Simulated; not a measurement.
Take HgSe in the zinc blende structure (space group F-43m, No. 216; a = 6.063 Å) as the base. Axes: x, y, z lie along the cube axes.

Level of theory: LDA, spin-orbit coupling left out.

Before the change:

| Property | Value |
|---|---|
| Pressure | 0.0 GPa |
| Shortest interatomic distance | 2.625 Å |

Now apply this change: tensile biaxial strain of 2.50 % in the plane normal to [111], as in epitaxy on a mismatched substrate; the out-of-plane cell vector and the atoms relax.

Problem. Predict the new valley order.

Solution. The valley order (the lowest conduction-band minima on the path, energy above the VBM, named in the base's zone) comes out as Γ 0.03 eV; L along [111] 0.55 eV; L along [1-1-1] 1.01 eV.

Problem. Predict the new energy relative to the base.

Solution. The energy grows by 9.9 meV/atom.

Problem. Predict the new pressure.

Solution. The pressure (mean of the normal stresses, compression positive) goes from zero to -1.5 GPa.

Problem. Predict the new shortest interatomic distance.

Solution. The shortest interatomic distance grows by 0.016 Å (2.625 Å → 2.641 Å).

With Hg present, leaving out spin-orbit coupling can change the band edges. Whether these cells are dynamically stable was not tested. The final runs are not spin-polarised. At this level the base is a zero-gap semimetal with inverted bands: at Γ the s-like level lies below the p-like ones, which touch at the Fermi level. The Γ minimum of the strained cell is thus a p-like level split off by the strain, not the usual s-like conduction band, and its 0.03 eV above the VBM is less than the width of the smearing (0.05 eV).
